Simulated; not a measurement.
System: NiAs-type NiAs. Method: RPBE (PAW).

Input file:

Input:
```yaml
crystal:
  lattice:
    - [1.8503956813, -3.204979334, 0.0]
    - [1.8503956813, 3.204979334, 0.0]
    - [0.0, 0.0, 5.1207598523]
  atoms:
    - { symbol: Ni, position: [0.0, 0.0, 0.5] }
    - { symbol: Ni, position: [0.0, 0.0, 0.0] }
    - { symbol: As, position: [0.3333333333, 0.6666666667, 0.25] }
    - { symbol: As, position: [0.6666666667, 0.3333333333, 0.75] }
basis:
  ecutwfc: 520
  ecutrho_ratio: 4
  xc_grid: 2
kpoints:
  mp_grid: { grid: [18, 18, 12] }
hamiltonian:
  xc: rpbe
  dispersion: none
  pseudopotentials: { kind: paw }
scf:
  occupations: { method: fermi_dirac, width: 0.05 }
output:
  forces: true
  stress: true
  eigenvalues: true
relax:
  f_tol: 0.004
  escape_saddle: false
  max_steps: 80
  cell: { stress_tol: 0.02, fix: [volume] }
```

Excerpt of the program's output:

```
Relaxation: its limit of steps is 80 (relax.max_steps)
Crystal: 4 atoms, lattice volume = 60.737 Å³
Basis set: ecut = 520 eV, 1639 PW (Γ), exchange–correlation on 60×60×80 points (8 copies of the dense FFT grid, shifted against one another)
Bands: 40, of which v1, the nominal top of the filled ones, is band 33 counted from 1 (32 counted from 0)
Symmetry: 24 space group operations
Space group: P63/mmc (ITA 194), of the structure as read, at distance tolerance 3.9e-5 Å
k-points: 259 of 3888
Functional: x = rpbe, c = pbe(β = 0.06672455060314922)
SCF iter   1: F=—  HF=-21414.471463 eV  |F-HF|=—  |Δ(HF+E_count)|=         —  Δρ=1.17e-2  dr2=5.32e-2
SCF iter   2: F=—  HF=-21414.470481 eV  |F-HF|=—  |Δ(HF+E_count)|=   9.81e-4  Δρ=7.22e-3  dr2=1.58e-2
  ...
SCF 1 converged in 7 iterations: F = -21414.466728 eV  dr2 = 2.05e-8
Crystal: 4 atoms, lattice volume = 60.737 Å³
Initial density: handed on by an earlier stage of this run
SCF iter   5: F=—  HF=-21414.466728 eV  |F-HF|=—  |Δ(HF+E_count)|=  6.55e-11  Δρ=1.37e-7  dr2=7.78e-12
SCF iter   6: F=-21414.466728 eV  HF=-21414.466728 eV  |F-HF|=3.64e-12  |Δ(HF+E_count)|=    0.00e0  Δρ=4.57e-8  dr2=8.59e-13
SCF 2 converged in 6 iterations: F = -21414.466728 eV  dr2 = 8.59e-13
SCF converged after 6 iterations
Free energy (F): -21414.466728 eV
Internal energy: -21414.445609 eV  (E = F + TS)
E sigma→0 (E₀):  -21414.456169 eV
Fermi energy:    14.300924 eV
--- Forces (eV/Å), atoms counted from 1 ---
  atom   1  Ni    -0.00000000     0.00000000     0.00000000
  atom   2  Ni     0.00000000     0.00000000    -0.00000000
  atom   3  As    -0.00000000     0.00000000    -0.00000000
  atom   4  As    -0.00000000    -0.00000000     0.00000000
--- Stress (GPa, compression-positive) ---
       -2.307570       0.000000       0.000000
       -0.000000      -2.307570      -0.000000
        0.000000      -0.000000      -2.311216
  P = ⅓ Tr σ = -2.3088 GPa (-23.088 kbar)
```

The cell is one volume of an energy–volume scan, off the minimum.

The PAW data were made under PBE.
